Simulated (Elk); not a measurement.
**Sensitivity of a calculation on Tm (P6_3/mmc, 2 atoms in the cell) to its settings**

```
Tm
1.0
    3.48911     0.00000     0.00000
   -1.74456     3.02166     0.00000
    0.00000     0.00000     5.37374
Tm
2
Direct
  0.33333   0.66667   0.25000
  0.66667   0.33333   0.75000
```
Moments meant for the start (each program seeds them in its own way; μB, in the order of the atoms Tm Tm): 2.0 2.0.

Base run A: Elk with PBE, all-electron FP-LAPW, Elk's shipped species files, APW+lo basis with extra local orbitals, self-consistent single point.

Its settings: xctype = 20; spinpol = true; rgkmax = 7.5; swidth = 0.00367493 Ha; ngridk = 5 5 3; vkloff = 0.5 0.5 0.5; reducebf = 0.8; gmaxvr = 14 1/bohr; nxlo = 2; lorbcnd = true; lmaxi = 2; nempty = 8 per atom; maxscl = 100; bfcmt = [[0.0, 0.0, -1.0], [0.0, 0.0, -1.0]].

The starting cell comes from a database of computed structures (which also holds hypothetical and non-ambient phases and stackings), without a prior relaxation at this level. Its lattice was rescaled by a random factor within 2.5 % of one. The magnetic order is the one reached from the typed start; others were not searched systematically. With U or open f shells several self-consistent states can exist. The f electrons are in the valence without U or exact exchange, which can misplace them near the Fermi level. Spin-orbit terms, which matter for f shells, are left out except in run E. The moments are spin moments only, also in run E; the orbital moment, which is large in Tm's open f shell, is not counted. Values depend on the basis (sphere radii, cutoffs, local orbitals), which need not be converged. Without a gap this mesh is coarse (it stands for a supercell whose shortest vector is 16 Å).

ΔF is the free energy per atom less that of run A. A dash stands where there is no value to compare (another energy zero or no entropy term, no result, no spin, no clean gap, or a mesh too coarse for one). Absolute energies have different zeros for different potentials, functionals, Hubbard and dispersion terms and are not compared across them.

Run A gave: size of the net moment (μB/atom) 1.23; k-points 18; basis size 321; ending converged.

Runs:
- B: symtype: default → 0
- C: rgkmax: 7.5 → 9.19
- D: gmaxvr: 14 1/bohr → 4.6 1/bohr (as typed; Elk raises a value below twice the plane-wave cutoff of the orbitals to that bound, as here)
- E: spinorb: default → true [PBE, spin-orbit coupling in second variation]
- F: lattice scaled by 1.015
- G: mixsdb: default → 20 (this only steers the mixing, so a change in energy reflects incomplete self-consistency or a slightly different state)
- H: ngridk: 5 5 3 → default; autokpt: default → true; radkpt: default → 20 bohr
- I: rgkmax: 7.5 → 5
- J: spincore: default → true

Question: What does run I change against A?

Answer: The free energy rises by 2.47 eV/atom and the size of the net moment goes from 1.23 to 1.32 μB/atom.

Question: What does run F change against A?

Answer: The free energy falls by 40.3 meV/atom and the size of the net moment hardly changes (1.23 to 1.21 μB/atom).

Question: What does run C change against A?

Answer: The free energy goes down by 162 meV/atom and the size of the net moment moves little (1.23 to 1.22 μB/atom).

| run | ΔF (meV/atom) | size of the net moment (μB/atom) | k-points | basis size | ending |
|---|---|---|---|---|---|
| A | 0.00 | 1.23 | 18 | 321 | converged |
| B | – | – | 75 | 321 | not converged |
| C | -162.1 | 1.22 | 18 | 428 | converged |
| D | 0.07 | 1.23 | 18 | 321 | converged |
| E | – | 1.04 | 26 | 321 | converged |
| F | -40.3 | 1.21 | 18 | 326 | converged |
| G | -2.8 | 1.23 | 18 | 321 | converged |
| H | 29.0 | 1.09 | 6 | 320 | converged |
| I | 2472.6 | 1.32 | 18 | 234 | converged |
| J | – | 1.23 | 18 | 321 | converged |
